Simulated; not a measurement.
CdSe under load (space group P6_3mc), r2SCAN with spin-orbit coupling, rigid bands. Condition of this run: biaxial stress in the c plane of 2.1 GPa (compression positive) (the target of the relaxation). Band gap 0.98 eV, N_c = 8.68e17 cm⁻³ and N_v = 1.04e19 cm⁻³ at 300 K, conductivity masses along y (a = (4.20, 0.00, 0.00) Å; b = (-2.10, 3.63, 0.00) Å; c = (0.00, 0.00, 7.18) Å) of 0.117 mₑ (electrons) and 0.455 mₑ (holes). Take k_BT = 0.02585 eV.

**Question.** A film of it is 5 nm thick, with its normal along the direction named. Estimate the confinement energies in an infinite well.

**Answer.** ħ²π²/(2m t²) = 0.376 eV·nm²/(m/mₑ × t²) gives 129 meV for electrons and 33.1 meV for holes, so the gap would widen to about 1.14 eV. Finite barriers and nonparabolic bands lower this, and with several valleys or bands the heaviest mass along the normal sets the lowest level, not this average.

**Question.** Find the intrinsic carrier density and the intrinsic Fermi level.

**Answer.** n_i = √(N_c N_v) exp(−E_g/2k_BT) = 3.00e18 × exp(−18.95) = 1.8e10 cm⁻³. The level lies (k_BT/2) ln(N_v/N_c) = 32 meV from mid-gap (positive towards the conduction band). Each 0.1 eV added to the gap lowers n_i by a factor of 6.9.

**Question.** What thermal injection velocity √(2k_BT/πm) limits a ballistic channel along the direction named?

**Answer.** 1.57e7 cm/s for electrons and 7.98e6 cm/s for holes, a ratio of √(m_h/m_e) = 1.97, for dilute carriers.

Rigid bands with the computed gap; masses take one relaxation time for all states. Geometry: cell and atoms relaxed with PBEsol.
